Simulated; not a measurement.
AlAs under load (space group F-43m), the program with r2SCAN with spin-orbit coupling, rigid bands. Condition of this run: hydrostatic pressure 2 GPa (the target of the relaxation). Band gap 1.68 eV, N_c = 1.66e19 cm⁻³ and N_v = 2.47e19 cm⁻³ at 300 K, conductivity masses of 0.325 mₑ (electrons) and 0.586 mₑ (holes). Take k_BT = 0.02585 eV.

A film of it is 5 nm thick. Estimate the confinement energies in an infinite well.

ħ²π²/(2m t²) = 0.376 eV·nm²/(m/mₑ × t²) gives 46.3 meV for electrons and 25.7 meV for holes, so the gap would widen to about 1.75 eV. Finite barriers and nonparabolic bands lower this, and with several valleys or bands the heaviest mass along the normal sets the lowest level, not this average.

What thermal injection velocity √(2k_BT/πm) limits a ballistic channel?

9.44e6 cm/s for electrons and 7.03e6 cm/s for holes, a ratio of √(m_h/m_e) = 1.34, for dilute carriers.

What built-in voltage has an abrupt junction with N_A = 1e17 and N_D = 1e18 cm⁻³, all dopants ionised?

V_bi = E_g/e − (k_BT/e) ln(N_c N_v/(N_A N_D)) = 1.68 − 0.02585 × 8.32 = 1.46 V, for the computed gap.

Rigid bands with the computed gap; masses take one relaxation time for all states.
